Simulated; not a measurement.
**W on the (0001) surface of wurtzite GaN (2x2 N adatom at H3; a constructed slab, bottom: 3 H on 4 bottom sites), one in a cell of 36 Å², started at the site 'top N'**

Host crystal: wurtzite GaN, with a band gap (PBE, scalar-relativistic without spin-orbit coupling).

Calculation: PBE (plane waves to 420 eV, PAW).

Model: 45-atom slab, 13.4 Å thick at the start with caps and adatoms under the adsorbate (thin: gaps and levels are the slab's own), 4x4x1 mesh, Fermi-Dirac 0.01 eV, dipole correction, 23 atoms held, the rest relaxed; symmetry of the start imposed; spin-polarised, ending with about 2.0 μB a cell, a value that depends on the mesh; orders that need a larger cell were not tried, no spin-orbit, no U, no dispersion correction. Its gap by band count is narrow, 0.07 eV on this mesh, and the smearing reaches across it. At the end it is bonded to Ga + N. In PBE this state lies 1.48 eV over the lowest of the starts that converged ('over Ga at depth 1.1 Å #2', where the adsorbate broke or entered a bond of the host).

```json
{
  "energy of the end state, in which the adsorbate broke or entered a bond of the host, against an atom of bcc W": "3.61 eV",
  "change_of_the_step_from_the_bottom_to_the_top_vacuum_level_against_the_clean_slab": "-1.86 eV",
  "energy_released_by_relaxation": "2.99 eV",
  "height of the binding atom over the mean of the host atoms within 0.3 Å of the top one": "0.887 Å",
  "largest_move_of_a_host_atom": "0.61 Å",
  "caution": "the clean host was not checked against rearrangement in a larger or rattled cell",
  "note": "in the relaxation the adsorbate left its starting site by 1.0 Å"
}
```

A negative adsorption energy means that the adsorbate is more stable on the surface than in its reference.
